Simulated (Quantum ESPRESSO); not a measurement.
Output of a Quantum ESPRESSO run (abridged):

```
     file Mg.pbe-n-kjpaw_psl.0.3.0.UPF: wavefunction(s)  3S renormalized

     Message from routine setup:
     using ibrav=0 with symmetry is DISCOURAGED, use correct ibrav instead
     G-vector sticks info
     --------------------
     sticks:   dense  smooth     PW     G-vecs:    dense   smooth      PW
     Sum        3943    1969    547               321741   113751   16287

     bravais-lattice index     =            0
     lattice parameter (alat)  =      11.9627  a.u.
     unit-cell volume          =    2383.5873 (a.u.)^3
     number of atoms/cell      =           16
     number of atomic types    =            3
     number of electrons       =        56.00
     number of Kohn-Sham states=           34
     kinetic-energy cutoff     =      50.0000  Ry
     charge density cutoff     =     400.0000  Ry
     scf convergence threshold =      1.0E-10
     mixing beta               =       0.7000
     number of iterations used =            8  plain     mixing
     Exchange-correlation= PBESOL
                           (   1   4  10   8   0   0   0)

     crystal axes: (cart. coord. in units of alat)
               a(1) = (   1.000000   0.000000   0.000000 )
               a(2) = (  -0.500000   0.866025   0.000000 )
               a(3) = (   0.000000   0.000000   1.607741 )

     reciprocal axes: (cart. coord. in units 2 pi/alat)
               b(1) = (  1.000000  0.577350 -0.000000 )
               b(2) = (  0.000000  1.154701  0.000000 )
               b(3) = (  0.000000 -0.000000  0.621991 )

     ./Y_pbe_v1.uspp.F.UPF
     Pseudo is Ultrasoft + core correction, Zval = 11.0
     Using radial grid of  885 points,  6 beta functions with:
     Q(r) pseudized with  6 coefficients,  rinner =    1.200   1.200   1.200
                                                       1.200   1.200

     ./Mg.pbe-n-kjpaw_psl.0.3.0.UPF
     Pseudo is Projector augmented-wave + core cor, Zval =  2.0
   [... lines left out ...]
        15        Mg     tau(  15) = (   0.5000000   0.2886751   1.2227833  )
        16        Co     tau(  16) = (   0.0000000   0.0000000   0.8038704  )

     number of k points=     8  Marzari-Vanderbilt smearing, width (Ry)=  0.0147
                       cart. coord. in units 2pi/alat
        k(    1) = (   0.0000000   0.0000000   0.0000000), wk =   0.0416667
        k(    2) = (   0.0000000   0.0000000   0.2073303), wk =   0.0833333
        k(    3) = (   0.0000000   0.2886751   0.0000000), wk =   0.2500000
        k(    4) = (   0.0000000   0.2886751   0.2073303), wk =   0.5000000
        k(    5) = (   0.0000000  -0.5773503   0.0000000), wk =   0.1250000
        k(    6) = (   0.0000000  -0.5773503   0.2073303), wk =   0.2500000
        k(    7) = (   0.2500000   0.4330127   0.0000000), wk =   0.2500000
        k(    8) = (   0.2500000   0.4330127   0.2073303), wk =   0.5000000

     Dense  grid:   321741 G-vectors     FFT dimensions: (  80,  80, 125)

     Smooth grid:   113751 G-vectors     FFT dimensions: (  54,  54,  90)

     Initial potential from superposition of free atoms

     starting charge      54.9826, renormalised to      56.0000

     negative rho (up, down):  4.375E-02 0.000E+00
     Self-consistent Calculation

     iteration #  1     ecut=    50.00 Ry     beta= 0.70
     Davidson diagonalization with overlap
     ethr =  1.00E-02,  avg # of iterations =  2.0

     negative rho (up, down):  4.313E-02 0.000E+00

     total energy              =    -838.04766618 Ry
     estimated scf accuracy    <       7.62557927 Ry

     iteration #  2     ecut=    50.00 Ry     beta= 0.70
     Davidson diagonalization with overlap
     ethr =  1.00E-02,  avg # of iterations =  8.9

     negative rho (up, down):  4.052E-02 0.000E+00

     total energy              =    -835.43654040 Ry
     estimated scf accuracy    <     230.52500162 Ry

     iteration #  3     ecut=    50.00 Ry     beta= 0.70
     Davidson diagonalization with overlap
     ethr =  1.00E-02,  avg # of iterations =  5.9

     negative rho (up, down):  4.081E-02 0.000E+00

     total energy              =    -843.14393029 Ry
     estimated scf accuracy    <      49.16295147 Ry

   [... 21 blocks of this kind left out ...]

     iteration # 25     ecut=    50.00 Ry     beta= 0.70
     Davidson diagonalization with overlap
     ethr =  1.38E-12,  avg # of iterations =  4.1

     negative rho (up, down):  4.283E-02 0.000E+00

     total energy              =    -843.88511231 Ry
     estimated scf accuracy    <          2.0E-10 Ry

     iteration # 26     ecut=    50.00 Ry     beta= 0.70
     Davidson diagonalization with overlap
     ethr =  3.55E-13,  avg # of iterations =  5.6

     negative rho (up, down):  4.283E-02 0.000E+00
     End of self-consistent calculation

          k = 0.0000 0.0000 0.0000 ( 14365 PWs)   bands (ev):

   -89.2774 -52.6036 -52.6036 -52.5968 -37.9065 -17.9913 -17.9700 -17.9700
    -2.2440  -0.7970  -0.6792   2.2464   2.2970   2.2970   2.5526   2.8449
     2.8449   3.2194   3.2194   3.3022   3.3809   3.3809   3.4642   3.6242
     3.7259   3.7259   3.8447   4.2423   4.3287   4.3287   4.3695   4.3695
     4.3822   4.7562

          k = 0.0000 0.0000 0.2073 ( 14245 PWs)   bands (ev):

   -89.2774 -52.6036 -52.6036 -52.5968 -37.9065 -17.9913 -17.9700 -17.9700
    -2.0922  -1.5317   0.3495   1.6774   2.4384   2.4384   2.6012   2.6961
     2.8479   2.8479   2.8640   2.8640   3.1499   3.2301   3.2301   3.3251
     4.1048   4.1048   4.2258   4.2258   4.2804   4.6371   4.6371   4.9295
     4.9295   5.0884

   [... 6 blocks of this kind left out ...]

     the Fermi energy is     4.5148 ev

!    total energy              =    -843.88511231 Ry
     estimated scf accuracy    <          2.9E-11 Ry
     smearing contrib. (-TS)   =       0.00528359 Ry
     internal energy E=F+TS    =    -843.89039591 Ry

     The total energy is F=E-TS. E is the sum of the following terms:
     one-electron contribution =    -385.40708479 Ry
     hartree contribution      =     207.52840554 Ry
     xc contribution           =     -76.22619748 Ry
     ewald contribution        =    -163.49713110 Ry
     one-center paw contrib.   =    -426.28838809 Ry

     convergence has been achieved in  26 iterations

     negative rho (up, down):  4.283E-02 0.000E+00

     Forces acting on atoms (cartesian axes, Ry/au):

     atom    1 type  1   force =     0.00000000    0.00000000    0.00000000
     atom    2 type  2   force =     0.00006479    0.00003741    0.00000000
     atom    3 type  2   force =     0.00000000   -0.00007481    0.00000000
     atom    4 type  2   force =    -0.00006479    0.00003741    0.00000000
     atom    5 type  2   force =    -0.00114633   -0.00066184    0.00000000
     atom    6 type  2   force =     0.00000000    0.00132367    0.00000000
     atom    7 type  2   force =     0.00114633   -0.00066184    0.00000000
     atom    8 type  2   force =     0.00086891   -0.00050167    0.00055885
     atom    9 type  2   force =    -0.00086891   -0.00050167   -0.00055885
     atom   10 type  2   force =     0.00000000    0.00100333    0.00055885
     atom   11 type  2   force =     0.00086891   -0.00050167   -0.00055885
     atom   12 type  2   force =    -0.00086891   -0.00050167    0.00055885
     atom   13 type  2   force =     0.00000000    0.00100333   -0.00055885
     atom   14 type  2   force =    -0.00000000   -0.00000000   -0.00236036
     atom   15 type  2   force =    -0.00000000   -0.00000000    0.00236036
     atom   16 type  3   force =    -0.00000000   -0.00000000    0.00000000

     Total force =     0.004933     Total SCF correction =     0.000001

     negative rho (up, down):  4.283E-02 0.000E+00
          total   stress  (Ry/bohr**3)                   (kbar)     P=       -5.81
  -0.00001317  -0.00000000  -0.00000000           -1.94       -0.00       -0.00
  -0.00000000  -0.00001317   0.00000000           -0.00       -1.94        0.00
  -0.00000000   0.00000000  -0.00009218           -0.00        0.00      -13.56

   JOB DONE.
```

### Question
Reconstruct the input of this run.

### Answer
Other spellings and defaults could give the same log, and not every line can be read from it. The input that was run (DFT, PBEsol, plane waves, SSSP 1.1.2 efficiency (PBE) pseudopotentials):

```fortran
&CONTROL
   calculation = 'scf',
   prefix = 'pwscf',
   outdir = './work',
   pseudo_dir = './',
   tprnfor = .true.,
   tstress = .true.,
/
&SYSTEM
   ibrav = 0,
   nat = 16,
   ntyp = 3,
   ecutwfc = 50,
   ecutrho = 400,
   occupations = 'smearing',
   smearing = 'marzari-vanderbilt',
   degauss = 0.0147,
   input_dft = 'pbesol',
/
&ELECTRONS
   conv_thr = 1.0d-10,
/
ATOMIC_SPECIES
Y     88.9058  Y_pbe_v1.uspp.F.UPF
Mg    24.3050  Mg.pbe-n-kjpaw_psl.0.3.0.UPF
Co    58.9332  Co_pbe_v1.2.uspp.F.UPF
CELL_PARAMETERS {angstrom}
   6.3303725962     0.0000000000     0.0000000000
  -3.1651862981     5.4822634837     0.0000000000
   0.0000000000     0.0000000000    10.1775980000
ATOMIC_POSITIONS {crystal}
Y     0.0000000000    0.0000000000    0.0000000000
Mg    0.0119200000    0.5059600000    0.0000000000
Mg    0.4940400000    0.9880800000    0.0000000000
Mg    0.4940400000    0.5059600000    0.0000000000
Mg    0.9928400000    0.4964200000    0.5000000000
Mg    0.5035800000    0.0071600000    0.5000000000
Mg    0.5035800000    0.4964200000    0.5000000000
Mg    0.1592600000    0.8407400000    0.2713400000
Mg    0.6814800000    0.8407400000    0.7286600000
Mg    0.1592600000    0.3185200000    0.2713400000
Mg    0.1592600000    0.8407400000    0.7286600000
Mg    0.6814800000    0.8407400000    0.2713400000
Mg    0.1592600000    0.3185200000    0.7286600000
Mg    0.6666666667    0.3333333333    0.2394400000
Mg    0.6666666667    0.3333333333    0.7605600000
Co    0.0000000000    0.0000000000    0.5000000000
K_POINTS {automatic}
4 4 3  0 0 0
```

The starting cell comes from a database of computed structures (which also holds hypothetical and non-ambient phases and stackings), without a prior relaxation at this level. Its lattice was rescaled by a random factor within 2.5 % of one. Spin polarisation is off.
